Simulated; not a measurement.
Faces of bulk 2H MoS2 in 1x1 cells, as slabs relaxed from ideal cuts; for each face the lowest of the symmetric, stoichiometric cuts and spin starts that were computed. Real faces may reconstruct in larger cells. No spin-orbit coupling, no Hubbard U.

Level of theory: PBE with D3(BJ) dispersion (plane waves to 420 eV, PAW).

```tsv
face	cell area (Å²)	outermost plane spacing of the ideal cut (Å)	γ unrelaxed (J/m²)	γ relaxed (J/m²)	ionisation potential, top face (eV)
(0001)	8.59	1.57	0.28	0.28	–
(10-10)	38.07	0.91	2.23	?	?
(10-11)	39.03	0.54	2.21	?	4.35
(11-20)	65.94	1.57	2.40	2.25	4.44
(11-21)	66.50	0.20	2.38	2.23	?
```

### Question
Fill in the missing entries.

### Answer

- (10-10), γ relaxed (J/m²): 2.17
- (10-10), ionisation potential, top face (eV): 4.67
- (10-11), γ relaxed (J/m²): 2.15
- (11-21), ionisation potential, top face (eV): 4.45
